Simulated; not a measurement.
# Energy of RuAl (space group No. 227) less that of CsCl-type RuAl, by level of theory

The cell with space group No. 227 is a hypothetical NaTl-type ordering of RuAl. No measured value is used here.

| level (code) | value (meV/atom) |
|---|---|
| PBE | [?] |
| PBEsol | 490 |
| PBE-D3(BJ) | 506 |

### Question
Complete the blanks.

### Answer

- PBE, value (meV/atom): 482

Each level is taken at its own relaxed cell. The program's density-functional and Hartree–Fock values are scalar-relativistic unless marked +SOC, with PAW data made under PBE.
